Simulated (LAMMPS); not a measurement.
Consider Si (diamond structure), 1728 atoms, at 1010 K and 5 GPa, heated as the crystal in molecular dynamics.

All values are model results, not measurements: classical MD, pair style tersoff, file Si.tersoff, run in LAMMPS.

Starting crystal:

Si has the cubic space group Fd-3m, origin choice 1 (No. 227), the diamond structure, Pearson symbol cF8. Cell: a = 5.4310 Å, b = 5.4310 Å, c = 5.4310 Å, α = 90.00°, β = 90.00°, γ = 90.00°. Si on 8b sees 4 Si at 2.352 Å (tetrahedral). (Neighbours: up to the widest gap in distance over summed covalent radii, below 1.35, at either atom.)

Question: Predict the state found, the mean frequency of the vibrational (phonon) density of states, the most common Si-Si-Si angle.

Answer: state found: crystal; no diffusion seen in 30 ps; mean frequency of the vibrational (phonon) density of states: 9.9 THz; most common Si-Si-Si angle: at the 3° bin centred on 109.5°, on a broad peak (mean of all 109°).

Caution: a run this short can hold a crystal over, or a liquid under, the potential's own melting point, which these runs don't give.
